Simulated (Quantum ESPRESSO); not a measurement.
# Worked example: self-consistent single point of Mg2Sc (C2/m, 6 atoms in the cell) in Quantum ESPRESSO

Method of the run: PBEsol, SSSP 1.1.2 efficiency (PBE) pseudopotentials (plane waves; Quantum ESPRESSO).

Input as run:

```fortran
&CONTROL
 calculation = 'scf'
 prefix = 'Mg2Sc'
 outdir = './tmp'
 pseudo_dir = './'
 tprnfor = .true.
 tstress = .true.
/
&SYSTEM
 ibrav = 0
 nat = 6
 ntyp = 2
 ecutwfc = 60
 ecutrho = 480
 occupations = 'smearing'
 smearing = 'fermi-dirac'
 degauss = 0.0073499
 nspin = 2
 starting_magnetization(2) = 0.091
 input_dft = 'pbesol'
/
&ELECTRONS
 conv_thr = 1.0d-10
 mixing_beta = 0.3
/
ATOMIC_SPECIES
Mg    24.3050  Mg.pbe-n-kjpaw_psl.0.3.0.UPF
Sc    44.9559  Sc_ONCV_PBE-1.0.oncvpsp.upf
CELL_PARAMETERS {angstrom}
   5.9169000000    -1.5969250000     0.0000000000
   5.9169000000     1.5969250000     0.0000000000
  -1.9426570000     0.0000000000     7.4097120000
ATOMIC_POSITIONS {crystal}
Mg    0.9720500000    0.9720500000    0.6940200000
Mg    0.0279500000    0.0279500000    0.3059800000
Mg    0.6942800000    0.6942800000    0.6406300000
Mg    0.3057200000    0.3057200000    0.3593700000
Sc    0.6383300000    0.6383300000    0.0274500000
Sc    0.3616700000    0.3616700000    0.9725500000
K_POINTS {automatic}
8 8 3  0 0 0
```

Output (repeated stretches shortened):

```
     file Mg.pbe-n-kjpaw_psl.0.3.0.UPF: wavefunction(s)  3S renormalized

     Message from routine setup:
     using ibrav=0 with symmetry is DISCOURAGED, use correct ibrav instead
     G-vector sticks info
     --------------------
     sticks:   dense  smooth     PW     G-vecs:    dense   smooth      PW
     Sum        2589    1289    399               167815    59331   10381

     bravais-lattice index     =            0
     lattice parameter (alat)  =      11.5814  a.u.
     unit-cell volume          =     944.9453 (a.u.)^3
     number of atoms/cell      =            6
     number of atomic types    =            2
     number of electrons       =        30.00
     number of Kohn-Sham states=           19
     kinetic-energy cutoff     =      60.0000  Ry
     charge density cutoff     =     480.0000  Ry
     scf convergence threshold =      1.0E-10
     mixing beta               =       0.3000
     number of iterations used =            8  plain     mixing
     Exchange-correlation= PBESOL
                           (   1   4  10   8   0   0   0)

     crystal axes: (cart. coord. in units of alat)
               a(1) = (   0.965455  -0.260569   0.000000 )
               a(2) = (   0.965455   0.260569   0.000000 )
               a(3) = (  -0.316982   0.000000   1.209036 )

     reciprocal axes: (cart. coord. in units 2 pi/alat)
               b(1) = (  0.517890 -1.918879  0.135779 )
               b(2) = (  0.517890  1.918879  0.135779 )
               b(3) = ( -0.000000  0.000000  0.827105 )

     ./Mg.pbe-n-kjpaw_psl.0.3.0.UPF
     Pseudo is Projector augmented-wave + core cor, Zval =  2.0
     Shape of augmentation charge: PSQ
     Using radial grid of 1129 points,  4 beta functions with:
     Q(r) pseudized with 0 coefficients

     ./Sc_ONCV_PBE-1.0.oncvpsp.upf
     Pseudo is Norm-conserving, Zval = 11.0
     Using radial grid of 1662 points,  6 beta functions with:

     atomic species   valence    mass     pseudopotential
     Mg                2.00    24.30500     Mg( 1.00)
     Sc               11.00    44.95590     Sc( 1.00)

     Starting magnetic structure
     atomic species   magnetization
     Mg              0.000
     Sc              0.091

      4 Sym. Ops., with inversion, found

   Cartesian axes

     site n.     atom                  positions (alat units)
         1        Mg     tau(   1) = (   1.6569500   0.0000000   0.8390952  )
         2        Mg     tau(   2) = (  -0.0430211   0.0000000   0.3699409  )
         3        Mg     tau(   3) = (   1.1375247   0.0000000   0.7745448  )
         4        Mg     tau(   4) = (   0.4764043   0.0000000   0.4344913  )
         5        Sc     tau(   5) = (   1.2238570   0.0000000   0.0331880  )
         6        Sc     tau(   6) = (   0.3900720   0.0000000   1.1758480  )

     number of k points=    57  Fermi-Dirac smearing, width (Ry)=  0.0073
                       cart. coord. in units 2pi/alat
        k(    1) = (   0.0000000   0.0000000   0.0000000), wk =   0.0052083
        k(    2) = (   0.0000000   0.0000000   0.2757017), wk =   0.0104167
        k(    3) = (   0.0647363   0.2398599   0.0169724), wk =   0.0208333
   [... 54 lines left out ...]

     Dense  grid:   167815 G-vectors     FFT dimensions: (  81,  81, 108)

     Smooth grid:    59331 G-vectors     FFT dimensions: (  60,  60,  72)

     Initial potential from superposition of free atoms

     starting charge      29.9910, renormalised to      30.0000

     Self-consistent Calculation

     iteration #  1     ecut=    60.00 Ry     beta= 0.30
     Davidson diagonalization with overlap
     ethr =  1.00E-02,  avg # of iterations =  2.1

     total energy              =    -314.16983839 Ry
     estimated scf accuracy    <       0.75169875 Ry

     total magnetization       =     0.93 Bohr mag/cell
     absolute magnetization    =     0.96 Bohr mag/cell

     iteration #  2     ecut=    60.00 Ry     beta= 0.30
     Davidson diagonalization with overlap
     ethr =  2.51E-03,  avg # of iterations =  4.9

     total energy              =    -314.35944951 Ry
     estimated scf accuracy    <       1.45410860 Ry

     total magnetization       =     0.39 Bohr mag/cell
     absolute magnetization    =     0.40 Bohr mag/cell

     iteration #  3     ecut=    60.00 Ry     beta= 0.30
     Davidson diagonalization with overlap
     ethr =  2.51E-03,  avg # of iterations =  2.0

     total energy              =    -314.46654730 Ry
     estimated scf accuracy    <       0.11738601 Ry

     total magnetization       =     0.72 Bohr mag/cell
     absolute magnetization    =     0.73 Bohr mag/cell

   [... 21 blocks of this kind left out ...]

     iteration # 25     ecut=    60.00 Ry     beta= 0.30
     Davidson diagonalization with overlap
     ethr =  2.03E-12,  avg # of iterations =  6.3

     total energy              =    -314.46937590 Ry
     estimated scf accuracy    <          1.9E-10 Ry

     total magnetization       =     0.00 Bohr mag/cell
     absolute magnetization    =     0.00 Bohr mag/cell

     iteration # 26     ecut=    60.00 Ry     beta= 0.30
     Davidson diagonalization with overlap
     ethr =  6.39E-13,  avg # of iterations =  5.2

     Magnetic moment per site  (integrated on atomic sphere of radius R)
     atom   1 (R=0.215)  charge=  1.1324  magn=  0.0000
     atom   2 (R=0.215)  charge=  1.1324  magn=  0.0000
     atom   3 (R=0.215)  charge=  1.1044  magn=  0.0000
     atom   4 (R=0.215)  charge=  1.1044  magn=  0.0000
     atom   5 (R=0.215)  charge=  9.6038  magn=  0.0001
     atom   6 (R=0.215)  charge=  9.6038  magn=  0.0001

     End of self-consistent calculation

     Number of k-points >= 100: set verbosity='high' to print the bands.

     the Fermi energy is     5.5455 ev

!    total energy              =    -314.46937590 Ry
     estimated scf accuracy    <          2.6E-11 Ry
     smearing contrib. (-TS)   =      -0.01454828 Ry
     internal energy E=F+TS    =    -314.45482762 Ry

     The total energy is F=E-TS. E is the sum of the following terms:
     one-electron contribution =    -151.80046386 Ry
     hartree contribution      =      79.21500653 Ry
     xc contribution           =     -29.76962718 Ry
     ewald contribution        =     -90.30192027 Ry
     one-center paw contrib.   =    -121.79782285 Ry

     total magnetization       =     0.00 Bohr mag/cell
     absolute magnetization    =     0.00 Bohr mag/cell

     convergence has been achieved in  26 iterations

     Forces acting on atoms (cartesian axes, Ry/au):

     atom    1 type  1   force =    -0.00095020    0.00000000    0.00045774
     atom    2 type  1   force =     0.00095020    0.00000000   -0.00045774
     atom    3 type  1   force =     0.00058566    0.00000000    0.00176483
     atom    4 type  1   force =    -0.00058566    0.00000000   -0.00176483
     atom    5 type  2   force =     0.00166688    0.00000000   -0.00051085
     atom    6 type  2   force =    -0.00166688    0.00000000    0.00051085

     Total force =     0.003901     Total SCF correction =     0.000004

          total   stress  (Ry/bohr**3)                   (kbar)     P=       -7.11
  -0.00004217   0.00000000  -0.00001129           -6.20        0.00       -1.66
   0.00000000  -0.00002445  -0.00000000            0.00       -3.60       -0.00
  -0.00001129   0.00000000  -0.00007847           -1.66        0.00      -11.54

   JOB DONE.
```

The run converged in 26 iterations. The off-diagonal stress (-1.66 kbar) shouldn't be relied on: shear stresses from such PAW runs have a known fault.

The starting cell comes from a database of computed structures (which also holds hypothetical and non-ambient phases and stackings), without a prior relaxation at this level. The starting moments vanished: the run ended non-magnetic.

Cost on one core of a shared machine: roughly 30 min.
